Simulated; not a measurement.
# What 4 layers does to As

The reference is As in the A7 type structure (space group R-3m, No. 166; a = 3.7457 Å, c = 9.7524 Å (hexagonal axes); layered).

The change: a free-standing slab of 4 layers (8 atoms, 2 a layer) is cut normal to the stacking axis, with 15 Å of vacuum and the in-plane cell relaxed.

Calculations: PBEsol-D3(BJ), PAW, 420 eV (without spin-orbit coupling). Γ-centred 15×15×1 mesh, Fermi–Dirac width 0.05 eV, for the changed cell.

```tsv
quantity	base	changed	shift
layer's space group (with vacuum)	–	P-3m1 (No. 164)	–
shortest interatomic distance	2.518 Å	2.495 Å	-0.023 Å
band gap	zero	zero	–
excess energy per area of both faces (slab less bulk energy over the cell's area: twice a surface energy) (uncertain by up to 0.1 J/m²)	–	1.2 J/m²	–
thickness between the outermost nuclei	–	11.36 Å	–
in-plane lattice parameter a	3.746 Å	3.685 Å	-0.061 Å
```

The excess energy carries the mismatch between the slab's and the bulk's meshes. No phonon test of stability was made.
